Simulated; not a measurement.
A computed series for NaCl: pressure series

The reference is NaCl in the rock salt structure (space group Fm-3m, No. 225; a = 5.601 Å).

Cell and atoms are relaxed at each pressure.

Method: plane-wave PAW DFT at the PBEsol level (unnamed code 420 eV), scalar-relativistic without spin-orbit coupling, earlier PAW set.

Computed cases, in order: pressure −2 GPa; pressure −1 GPa; 0 GPa (base); pressure 3 GPa; pressure 7 GPa; pressure 15 GPa; pressure 30 GPa; pressure 50 GPa; pressure 75 GPa; pressure 100 GPa.

Question: Between which two neighbouring cases does the gap turn between direct and indirect?

Answer: Between pressure 15 GPa (6.40 eV, direct at Γ) and pressure 30 GPa (6.86 eV, indirect, Γ → X). The whole series: pressure −2 GPa: 4.67 eV, direct at Γ; pressure −1 GPa: 4.86 eV, direct at Γ; 0 GPa (base): 5.01 eV, direct at Γ; pressure 3 GPa: 5.39 eV, direct at Γ; pressure 7 GPa: 5.78 eV, direct at Γ; pressure 15 GPa: 6.40 eV, direct at Γ; pressure 30 GPa: 6.86 eV, indirect, Γ → X; pressure 50 GPa: 6.37 eV, indirect, Γ → X; pressure 75 GPa: 5.84 eV, indirect, Γ → X; pressure 100 GPa: 5.38 eV, indirect, Γ → X.

Load acts through the strain it causes; cell and atoms are relaxed under it. No phonon test of stability was made. The rock salt structure was kept at every pressure and no other phases were tried; real NaCl goes over to the CsCl structure at high pressure, so the gaps at 50 GPa and above are those of a hypothetical compressed rock salt phase.
